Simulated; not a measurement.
Consider Te (space group P3_121, No. 152; a = 4.3169 Å, c = 5.9554 Å; made of chains).

The values are results of PBEsol (PAW; 420 eV plane waves; no SOC), earlier PAW set, not measurements.

One change was made to it. Results:

| quantity | base | after |
|---|---|---|
| band gap | about 0.01 eV | zero |
| volume per atom | 32.04 Å³ | 18.99 Å³ |

### Question
Name the change that was made.
(A) Te → W
(B) Te → Sn
(C) Te → Pd
(D) Te → Ge

### Answer
D, Te → Ge. For comparison, the volume per atom in the other runs: Te → Pd gives 14.55 Å³; Te → W gives 16.10 Å³; Te → Sn gives 27.83 Å³.

Spin-orbit coupling, missing from the scalar runs, can matter with Te. Stability against distortions was not tested. As relaxed here, Ge, W and Sn are hypothetical phases, not in the database extracts checked. All final runs are without spin polarisation. Ge (to Pm-3m), Pd (to Fm-3m), W (to R-3m) and Sn (to R-3m) left the parent's chain structure on relaxing, so the volumes compare different structure types. No dispersion term is included in the PBEsol runs. A zero or small gap of Te can be the functional's error rather than a property of the material.
